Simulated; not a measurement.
NiTe₂ (P-3m1, No. 164, 3 atoms in the cell; start mp-2578): lattice constant a by level of theory

No measured value is used here.

| level (code) | value (Å) |
|---|---|
| LDA | 3.802 |
| PBE-D3(BJ) | 3.845 |
| r²SCAN+rVV10 | ? |

Task: What belongs in the gaps?

Result: 
- r²SCAN+rVV10, value (Å): 3.851

The crystal itself was run without spin with LDA, PBE-D3(BJ), r²SCAN+rVV10; a magnetic state was not tried in these runs. LDA, PBE-D3(BJ), r²SCAN+rVV10: the relaxation could not lower the start's symmetry, so the cell can be a saddle point above a distorted one. Cutoffs differ between the levels. The program's density-functional and Hartree–Fock values are scalar-relativistic unless marked +SOC, with PAW data made under PBE.

A start named mp-… is a Materials Project structure, which need not be a measured phase.
